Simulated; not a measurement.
Base system: MoS2 in the 3R-MoS2 type structure (space group R3m, No. 160; layered, stacked along the Cartesian z axis).

```xyz
3
Lattice="1.5766 0.9102 5.9971 -1.5766 0.9102 5.9971 0.0000 -1.8204 5.9971" Properties=species:S:1:pos:R:3 pbc="T T T"
Mo     0.0000     0.0000     0.0003
S      0.0000     0.0000    13.5573
S      0.0000     0.0000    10.4302
```

Cartesian axes are those of the cell as printed.

(Cell as relaxed with PBE-D3(BJ).)

Levels (PAW): PBE-D3(BJ) (420 eV, no spin-orbit coupling); r2SCAN+rVV10 (500 eV, no spin-orbit coupling).

Each level relaxes its own structure.

```json
[
 {"base": "volume per atom", "PBE-D3(BJ)": "17.21 Å³", "r2SCAN+rVV10": "18.03 Å³"},
 {"base": "lattice parameter a", "PBE-D3(BJ)": "3.153 Å", "r2SCAN+rVV10": "3.175 Å"},
 {"base": "band gap", "PBE-D3(BJ)": "0.77 eV", "r2SCAN+rVV10": "1.02 eV"}
]
```

The change: uniaxial strain ε_yy = +1.26 %, all other strain components held at zero, atoms relaxed at fixed cell.

```tsv
quantity	PBE-D3(BJ)	r2SCAN+rVV10
band gap	0.76 eV	(withheld)
hole mass	0.59 mₑ along x, 0.53 mₑ along y, 1.1 mₑ along z (at T)	(withheld)
shift of the gap caused by the change	0.00 eV	(withheld)
```

Problem. What does r2SCAN+rVV10 give?

Solution. 
- band gap, r2SCAN+rVV10: 0.90 eV
- hole mass, r2SCAN+rVV10: 0.69 mₑ along x, 0.62 mₑ along y, 0.88 mₑ along z (at T)
- shift of the gap caused by the change, r2SCAN+rVV10: -0.12 eV

PBE-D3(BJ)'s band gap lies 0.14 eV below r2SCAN+rVV10's; PBE-D3(BJ)'s shift of the gap caused by the change lies 0.12 eV above r2SCAN+rVV10's. Neither level is exact; r2SCAN+rVV10 is the comparison here, not a measurement.

Masses are band curvatures over ±0.01 Å⁻¹ around the edge. Whether these cells are dynamically stable was not tested.
